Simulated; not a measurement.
# Migration barriers: W vacancy in WN (P-6m2), neutral cell

System: W vacancy in WN (P-6m2) (neutral cell). All values below come from PBE, PAW (plane waves to 420 eV).

Settings: 54 host sites, the relaxed PBE lattice, a 2×2×2 k-point mesh shifted by half a step along c, smearing 0.10 eV, spin-restricted, no image-charge correction. Static, classical nuclei. Spin-orbit coupling is left out. The host's phase is taken as given; its stability against other phases was not computed. Forms of the defect that were not tried may lie lower.

Barriers: single points on a 4×4×3 k-point mesh shifted by half a step along c at the bands' geometries (they differ from the bands' own by up to 0.24 eV, and are uncertain by about as much).

| Route | Start site over the lowest site run (eV) | Hop (Å) | Forward barrier (eV) | Backward barrier (eV) | Neighbours at the start | Neighbours at the saddle | Saddle order | Forward, on the band's own sampling (eV) |
|---|---|---|---|---|---|---|---|---|
| one W atom jumps into the vacancy from a nearby W site | 0.00 | 2.84 | 2.90 | 2.90 | 2 N at 2.18, 2 N at 2.21, 2 N at 2.23 Å | 2 N at 1.93 Å | not checked, on a symmetry element | 3.14 |

Paths come from climbing-image nudged elastic band runs.  A band can be held on a symmetry element, so unchecked saddle points there may be too high. A further band (one W atom jumps into the vacancy from a nearby W site, 2.73 Å) gave 2.06 eV forward on its own sampling, 2.06 eV above the lowest site run, but a shoulder points to a second hump between its images, so it is not taken as a result.

The whole set of runs took around 1.6 core-hours (rough).
